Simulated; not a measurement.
Adsorption energy and surface dipole of H on the 1x1 (101) (indexed on the two-atom tetragonal cell) surface of TiAl (cut with top plane Al + Ti), one in a 2x1 cell, started at the site 'bridge Ti-Ti (span 2.8 Å)', worked from the runs' numbers; total energies count from the potentials' own zero.

The numbers are results of r2SCAN, at the PBE geometry (plane waves to 500 eV, PAW), not measurements.

Slab: 17 atoms, 7.1 Å thick at the start under the adsorbate (thin: gaps and levels are the slab's own); k 5x6x1, smearing 0.1 eV, dipole-corrected; single point; on the structure that PBE left under its start's symmetry; no spin, no spin-orbit, no U, no dispersion correction. At the end it is bonded to Al + 2 Ti. In PBE it is, or lies within 0.03 eV of, the lowest of the starts that converged; the order may differ at this level.

| quantity | value |
|---|---|
| slab with the adsorbate | -24375.925 eV |
| clean slab, same cell and mesh | -24358.957 eV |
| reference, ½ H2(g) | -15.945 eV |
| area of the cell | 27.99 Å² |
| change of the step from the bottom to the top vacuum level | -0.018 eV |

What is the adsorption energy against this reference?

E(slab + adsorbate) − E(slab) − E(reference) = -1.02 eV, so in this state the adsorbate is more stable than in the reference, at a coverage of 3.57 a nm².
